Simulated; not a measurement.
## Response to strain in BN

Take BN (space group P6_3/mmc, No. 194; layered, stacked along the Cartesian z axis) as the base.

```
CELL_PARAMETERS angstrom
      2.50046     0.00000     0.00000
     -1.25023     2.16546     0.00000
      0.00000     0.00000     6.41169
ATOMIC_POSITIONS crystal
  B  0.66667 0.33333 0.25000
  B  0.33333 0.66667 0.75000
  N  0.33333 0.66667 0.25000
  N  0.66667 0.33333 0.75000
```

Cartesian axes are those of the cell as printed.

Strains are applied to the cell and any free atomic positions relax.

The values are results of PBEsol-D3(BJ)/PAW, no SOC, not measurements.

Notes on the quantities. pressure: mean of the normal stresses, compression positive; energy relative to the base: free energy F.

```tsv
variant	pressure	volume per atom	energy relative to the base	smallest direct gap
base	0.00 GPa	8.68 Å³	0 meV/atom	4.49 eV
uniaxial strain ε_xx = +0.60 %	…	8.73 Å³	…	…
uniaxial strain ε_xx = +1.20 %	-4.37 GPa	8.78 Å³	+3.5 meV/atom	4.40 eV
uniaxial strain ε_xx = +1.80 %	-6.44 GPa	8.84 Å³	+7.7 meV/atom	4.35 eV
uniaxial strain ε_xx = +2.40 %	-8.44 GPa	8.89 Å³	+14 meV/atom	4.31 eV
uniaxial strain ε_xx = +3.00 %	-10.37 GPa	8.94 Å³	+21 meV/atom	4.26 eV
```

Task: Some entries are withheld; estimate them.

Result: 
- uniaxial strain ε_xx = +0.60 %, pressure: -2.22 GPa
- uniaxial strain ε_xx = +0.60 %, energy relative to the base: +0.9 meV/atom
- uniaxial strain ε_xx = +0.60 %, smallest direct gap: 4.45 eV

No phonon test of stability was made.
